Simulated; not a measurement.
## SiC: response to strain

Take SiC in the zinc blende structure (space group F-43m, No. 216) as the base.

```yaml
crystal:
  lattice:
    - [0.00000, 2.17843, 2.17843]
    - [2.17843, 0.00000, 2.17843]
    - [2.17843, 2.17843, 0.00000]
  atoms:
    - { symbol: Si, position: [0.00000, 0.00000, 0.00000] }
    - { symbol: C, position: [0.25000, 0.25000, 0.25000] }
```

Cartesian axes are those of the cell as printed.

Strains are applied to the cell and any free atomic positions relax; under biaxial strain the out-of-plane vector relaxes too.

Level of theory: PBEsol (PAW, spin-orbit coupling left out).

Candidates:
(a) biaxial strain +3.00 %, plane normal [001], relaxed out of plane
(b) biaxial strain −2.50 %, plane normal [001], relaxed out of plane
(c) biaxial strain +1.00 %, plane normal [001], relaxed out of plane
(d) biaxial strain −1.50 %, plane normal [001], relaxed out of plane

Notes on the quantities. in-plane stress: mean in-plane stress (compression positive).

### Question
Order them by in-plane stress, highest first.

### Answer
(b) biaxial strain −2.50 %, plane normal [001], relaxed out of plane (+11.7 GPa), (d) biaxial strain −1.50 %, plane normal [001], relaxed out of plane (+6.8 GPa), (c) biaxial strain +1.00 %, plane normal [001], relaxed out of plane (-4.2 GPa), (a) biaxial strain +3.00 %, plane normal [001], relaxed out of plane (-11.7 GPa)

Whether these cells are dynamically stable was not tested.
